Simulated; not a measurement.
**A computed series for BaTiO3: pressure series**

Consider BaTiO₃ (space group P4mm, No. 99; a = 3.985 Å, c = 4.204 Å).

Cell and atoms are relaxed at each pressure.

All numbers come from PBE (plane waves to 420 eV, PAW, no spin-orbit coupling), earlier PAW set.

Computed cases, in order: pressure −1 GPa; 0 GPa (base); pressure 1.8 GPa; pressure 4.2 GPa; pressure 9 GPa; pressure 18 GPa; pressure 30 GPa; pressure 45 GPa; pressure 60 GPa.

Question: Between which two neighbouring cases does the gap turn between direct and indirect?

Answer: Between pressure 18 GPa (1.98 eV, indirect, R → Γ) and pressure 30 GPa (2.01 eV, direct at Γ). The whole series: pressure −1 GPa: 1.84 eV, indirect, A → Γ; 0 GPa (base): 1.85 eV, indirect, A → Γ; pressure 1.8 GPa: 1.86 eV, indirect, A → Γ; pressure 4.2 GPa: 1.88 eV, indirect, A → Γ; pressure 9 GPa: 1.91 eV, indirect, A → Γ; pressure 18 GPa: 1.98 eV, indirect, R → Γ; pressure 30 GPa: 2.01 eV, direct at Γ; pressure 45 GPa: 2.02 eV, direct at Γ; pressure 60 GPa: 2.01 eV, direct at Γ.

Load acts through the strain it causes; cell and atoms are relaxed under it. Whether these cells are dynamically stable was not tested. Competing high-pressure phases were not computed. All final runs are without spin polarisation. Between 9 GPa and 18 GPa the tetragonal distortion vanishes: the cells from 18 GPa on are cubic perovskite (Pm-3m), so the turn from indirect to direct happens within the cubic form. Labels are those of the standard path for the cell's own space group.

The program is a first-principles code.
